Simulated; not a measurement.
Starting structure for Mg on the 1x1 (110) surface of bcc W, one in a 2x1 cell, started at the site 'bridge W-W (span 2.8 Å)'.

```yaml
crystal:
  lattice:
    - [5.51535, 0.00000, 0.00000]
    - [-0.91923, 2.59996, 0.00000]
    - [0.00000, 0.00000, 26.00000]
  atoms:
    - { symbol: W, position: [0.25000, 0.50000, 0.37289] }
    - { symbol: W, position: [0.75000, 0.50000, 0.37289] }
    - { symbol: W, position: [0.00000, 0.00000, 0.45653] }
    - { symbol: W, position: [0.50000, 0.00000, 0.45653] }
    - { symbol: W, position: [0.25000, 0.50000, 0.54347] }
    - { symbol: W, position: [0.75000, 0.50000, 0.54347] }
    - { symbol: W, position: [0.00000, 0.00000, 0.62711] }
    - { symbol: W, position: [0.50000, 0.00000, 0.62711] }
    - { symbol: Mg, position: [0.00000, 0.50000, 0.73403] }
```

Method: PBE (plane waves to 420 eV, PAW).

Set-up: 9 atoms, 6.6 Å thick at the start under the adsorbate (thin: gaps and levels are the slab's own); mesh 6x12x1; 0.1 eV smearing; dipole correction on; 4 atoms held, the rest relaxed; held to the start's symmetry, so lower structures may exist; no spin, no spin-orbit, no U, no dispersion correction. Held atoms (counted from 1): 1, 2, 3, 4.

Which atoms move most when this structure relaxes, how far, and what energy is gained?

the energy falls by 0.14 eV. At the end it is bonded to 2 W. In PBE this state lies 0.10 eV over the lowest of the starts that converged ('bridge W-W (span 3.2 Å)'). Moves over a fifth of the largest (Å, atoms counted from 1):

```tsv
atom	Δx	Δy	Δz
Mg9	0.00	0.00	-0.30
```

Path of the relaxation:

| step | E − E_final (eV) | largest force component (eV/Å) |
|---|---|---|
| 1 | 0.136 | 0.775 |
| 2 | 0.025 | 0.337 |
| 3 | 0.005 | 0.195 |
| 4 | 0.000 | 0.014 |
| 5 | 0.000 | 0.015 |
